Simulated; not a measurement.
Stacking variants in hypothetical R-3m PdI2

The reference is PdI2 in the CdCl2 type structure (space group R-3m, No. 166; a hypothetical phase, not in the database extracts checked; layered, stacked along the Cartesian z axis).

```
CELL_PARAMETERS angstrom
      2.00504     1.15761     6.01008
     -2.00504     1.15761     6.01008
      0.00000    -2.31523     6.01008
ATOMIC_POSITIONS crystal
  Pd 0.00000 0.00000 0.00000
  I  0.24630 0.24630 0.24630
  I  0.75370 0.75370 0.75370
```

Each stacking is fully relaxed; shifts [u, v] are in units of the layer's in-plane vectors (at 120° in hexagonal layers), while a₁, a₂ are such vectors taken at 60°.

Level of theory: PBE-D3(BJ) (PAW, no spin-orbit coupling).

Notes on the quantities. energy relative to the base: σ→0; to 0.01 eV only: unlike meshes or grids.

| case | energy relative to the base | shortest interatomic distance |
|---|---|---|
| base | 0.00 eV/atom | 2.797 Å |
| two layers a cell, second turned by 180° and shifted by (a₁+a₂)/3, start P6_3mc | 0.00 eV/atom | 2.777 Å |
| two layers a cell, second turned by 180° and shifted by [0, 0], start P6_3/mmc | +0.05 eV/atom | 2.794 Å |
| one layer a cell, next layer shifted by [0, 0], start P-3m1 | 0.00 eV/atom | 2.808 Å |
| one layer a cell, next layer shifted by (a₁+a₂)/3, start R-3m | +0.06 eV/atom | 2.796 Å |
| two layers a cell, second shifted by (a₁+a₂)/3, start P-3m1 | +0.03 eV/atom | 2.794 Å |

Stability against distortions was not tested. The final runs are not spin-polarised. PdI2 has a high density of states at the Fermi level and may be magnetic at this level.
